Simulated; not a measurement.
## B (model structure, started from the C4 type, I4₁32, No. 214, 4 atoms in the cell)

Computed with dielectric-dependent PBEsol hybrid (plane waves, PAW).

Settings: plane-wave cutoff 460 eV, 8×8×8 k mesh, Fermi–Dirac smearing 0.01 eV, exact-exchange fraction 0.118 as found, scalar-relativistic PAW data made under PBE.

Cell (relaxed with PBEsol):

```
B
1.0
   -2.31651     2.31651     2.31651
    2.31651    -2.31651     2.31651
    2.31651     2.31651    -2.31651
B
4
Cartesian
  1.73738   0.57913  -0.57913
  0.57913  -0.57913   1.73738
 -0.57913   1.73738   0.57913
  0.57913   0.57913   0.57913
```

For B (model structure, started from the C4 type, I4₁32, No. 214, 4 atoms in the cell), the band gap is 2.17 eV (indirect) and the smallest direct gap on the k points sampled comes out as 3.43 eV. The Γ–Γ gap comes out as 3.99 eV.

Note: the relaxation could raise the start's symmetry but not lower it, so the cell can be a saddle point.

Computed values are for the static lattice.

It cost about 5 core-minutes (a rough figure) of CPU time.

A model structure was made by putting elements into a prototype or built by hand; it is no filed structure, need not be a known phase, and can be a saddle point held by its symmetry.
